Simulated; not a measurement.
# TaCl5 adsorbed on different surfaces

Computed with PBE-D3(BJ) (plane waves to 420 eV, PAW). Energies are static, against the free molecule and the relaxed surface, one molecule a surface cell, each from one prepared geometry; negative means bound. Cells are small and meshes coarse, so shifts of a tenth of an eV are possible. Coverage differs too: the cells measure 7.2 x 7.2 Å on HfO2, 8.3 x 8.3 Å on Al2O3, 11.5 x 6.6 Å on silicon and 10.3 x 10.3 Å on both silica surfaces. The energies and their D3 parts include the interaction between neighbouring molecules, which is stronger in the tighter cells, so the differences aren't due to the surfaces alone. Spin was allowed only where an open shell was expected (on metallic slabs mostly not); no spin-orbit coupling or Hubbard U.

| surface | adsorption energy (eV) | of which D3 dispersion (eV) |
|---|---|---|
| Si(111):H with two OH | -1.02 | -0.85 |
| beta-cristobalite SiO2(111) with single silanols | -1.03 | -0.64 |
| cubic HfO2(111) with two OH and two H | -1.55 | -1.03 |
| alpha-Al2O3(0001), fully hydroxylated | -1.13 | -1.02 |
| beta-cristobalite SiO2(100) with geminal silanols | -1.20 | -0.62 |

Taking these energies as they stand, by what factor does the residence time at 473 K on the strongest binder exceed that on the weakest, for equal prefactors?

Residence times go as exp(-E_ads / kT) with kT = 0.0408 eV, so the ratio is exp((1.55 - 1.02) / 0.0408) = about 10^5.6, for cubic HfO2(111) with two OH and two H over Si(111):H with two OH.

Here TaCl5 is the monomer. The cubic phase is not the stable one at low temperature (that is monoclinic); the slab is cut from it, its cell and bottom layer are held, and the free layers may rumple. The cristobalite slab is an idealised model of a hydroxylated silica surface, not a relaxed bulk phase.
